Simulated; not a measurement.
Start of a relaxation of (SiC)7/(AlN)7 zinc blende (110) superlattice on SiC (AlN held in this type, which need not be the stable form):

```
CELL_PARAMETERS angstrom
      3.09705     0.00000     0.00000
      0.00000     4.37979     0.00000
      0.00000     0.00000    21.76353
ATOMIC_POSITIONS crystal
  Si 0.00000 0.00000 0.00000
  C  0.50000 0.25000 0.00000
  Si 0.50000 0.50000 0.07115
  C  0.00000 0.75000 0.07115
  Si 0.00000 0.00000 0.14230
  C  0.50000 0.25000 0.14230
  Si 0.50000 0.50000 0.21346
  C  0.00000 0.75000 0.21346
  Si 0.00000 0.00000 0.28461
  C  0.50000 0.25000 0.28461
  Si 0.50000 0.50000 0.35576
  C  0.00000 0.75000 0.35576
  Si 0.00000 0.00000 0.42691
  C  0.50000 0.25000 0.42691
  Al 0.50000 0.50000 0.49834
  N  0.00000 0.75000 0.49834
  Al 0.00000 0.00000 0.57005
  N  0.50000 0.25000 0.57005
  Al 0.50000 0.50000 0.64175
  N  0.00000 0.75000 0.64175
  Al 0.00000 0.00000 0.71346
  N  0.50000 0.25000 0.71346
  Al 0.50000 0.50000 0.78516
  N  0.00000 0.75000 0.78516
  Al 0.00000 0.00000 0.85687
  N  0.50000 0.25000 0.85687
  Al 0.50000 0.50000 0.92857
  N  0.00000 0.75000 0.92857
```

Level of theory: PBE (plane waves to 420 eV, PAW). Scalar-relativistic, without spin–orbit coupling. Its k-point mesh 8×6×1, Fermi–Dirac width 0.01 eV.

Held fixed: cell quantities a, b, angles; free forces relaxed under 0.02 eV/Å.

Task: What does it relax into, and how much energy is released?

Result: The energy falls by 0.295 eV, and the end has space group Pmm2, which the start had and the run cannot lower.

```
CELL_PARAMETERS angstrom
      3.09705     0.00000     0.00000
      0.00000     4.37979     0.00000
      0.00000     0.00000    21.75581
ATOMIC_POSITIONS crystal
  Si 0.00000 0.99163 0.00059
  C  0.50000 0.23048 0.00107
  Si 0.50000 0.48106 0.07127
  C  0.00000 0.73117 0.07039
  Si 0.00000 0.98200 0.14215
  C  0.50000 0.23206 0.14249
  Si 0.50000 0.48133 0.21346
  C  0.00000 0.73152 0.21346
  Si 0.00000 0.98200 0.28477
  C  0.50000 0.23206 0.28442
  Si 0.50000 0.48106 0.35565
  C  0.00000 0.73117 0.35652
  Si 0.00000 0.99163 0.42633
  C  0.50000 0.23048 0.42585
  Al 0.50000 0.50768 0.49758
  N  0.00000 0.76803 0.49718
  Al 0.00000 0.01890 0.56974
  N  0.50000 0.26906 0.57067
  Al 0.50000 0.51829 0.64186
  N  0.00000 0.76932 0.64147
  Al 0.00000 0.01845 0.71346
  N  0.50000 0.26937 0.71346
  Al 0.50000 0.51829 0.78506
  N  0.00000 0.76932 0.78544
  Al 0.00000 0.01890 0.85717
  N  0.50000 0.26906 0.85624
  Al 0.50000 0.50768 0.92933
  N  0.00000 0.76803 0.92974
```
